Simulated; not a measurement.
The program is run on Re (P6_3/mmc, 2 atoms in the cell), and the run fails. The aim is a self-consistent single point with DFT, PBE, plane waves, PAW files.

Cell that was meant: a = 2.8253 Å, b = 2.8253 Å, c = 4.5707 Å, α = 90.00°, β = 90.00°, γ = 120.00°.

Part of the input:

Input:
```yaml
    - [2.82534800, 0.00000000, 0.00000000]
    - [-1.41267400, 2.44682300, 0.00000000]
    - [0.00000000, 0.00000000, 4.57065700]
 atoms:
    - { symbol: Re, position: [0.33333300, 0.66666700, 0.25000000] }
    - { symbol: Re, position: [0.66666700, 0.33333300, 0.75000000] }
kpoints:
  mp_grid: { grid: [18, 18, 10] }
hamiltonian:
  xc: pbe
  pseudopotentials: { kind: paw }
scf:
  occupations: { method: cold, width: 0.02 Ry }
output:
```

Output, abridged:

```
Error: YAML parse error: error: line 3 column 3: crystal: missing field `atoms` (a structure is typed as `lattice` and `atoms`, a molecule's as `atoms` in Å alone, or read from a run's directory, `checkpoint`)
 --> <input>:3:3
  |
1 | # Re
2 | crystal:
3 |   lattice:
  |   ^ crystal: missing field `atoms` (a structure is typed as `lattice` and `atoms`, a molecule's as `atoms` in Å alone, or read from a run's directory, `checkpoint`)
4 |     - [2.82534800, 0.00000000, 0.00000000]
5 |     - [-1.41267400, 2.44682300, 0.00000000]
  |
```

Question: Read the log: what does the program object to, and what is the fix?

Answer: The fault is broken indentation. In YAML the indentation decides which section a key belongs to. To fix it, restore the indentation. The program stopped before any SCF iteration.

The sound input it was made from differs as follows (only the indentation of `atoms` mends this error; the folder of the PAW files is a separate setting):
```diff
- atoms:
+  atoms:
-  pseudopotentials: { kind: paw }
+  pseudopotentials: { paw: { folder: ./paw }, kind: paw }
```

With that input, the run converged in 6 iterations: free energy E − TS (on the zero of these files) -21738.4951 eV; Fermi level (on the code's own zero) 22.10 eV; pressure -17.84 GPa (DFT, PBE, plane waves, PAW files).

On the sound input: the starting cell comes from a database of computed structures (which also holds hypothetical and non-ambient phases and stackings), without a prior relaxation at this level. Its lattice was rescaled by a random factor within 2.5 % of one. Spin polarisation is off. With a pressure of about -18 GPa the cell is away from its equilibrium volume at this level. The program's pressure includes its estimate of the finite-basis (Pulay) stress.
